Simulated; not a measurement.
The parent structure is SiC in the zinc blende structure (space group F-43m, No. 216; a = 4.357 Å). Axes: x, y, z lie along the cube axes.

All numbers come from an electronic-structure code, PBEsol, PAW, cutoff 420 eV, without spin-orbit coupling.

Before the change:

```
Quantity                      Value
------------  ---------------------
Valley order  X along ⟨100⟩ 1.24 eV
```

Modification: compressive biaxial strain of 1.00 % in the plane normal to [001], as in epitaxy on a mismatched substrate; the out-of-plane cell vector and the atoms relax.

Q: Estimate the effect on the out-of-plane strain.

A: The out-of-plane strain comes out as +0.69 %.

Q: How does this affect the valley order?

A: The valley order (the lowest conduction-band minima on the path, energy above the VBM, named in the base's zone) changes from X along ⟨100⟩ 1.24 eV to X along [010] 1.14 eV; X along [001] 1.30 eV.

Q: What does the calculation give for the energy relative to the base after the change?

A: The energy increases by 2.8 meV/atom.

Q: How does this affect the in-plane stress?

A: The mean in-plane stress (compression positive) comes out as +4.5 GPa.

The levels and masses belong to the bands next to the band gap. No phonon test of stability was made.
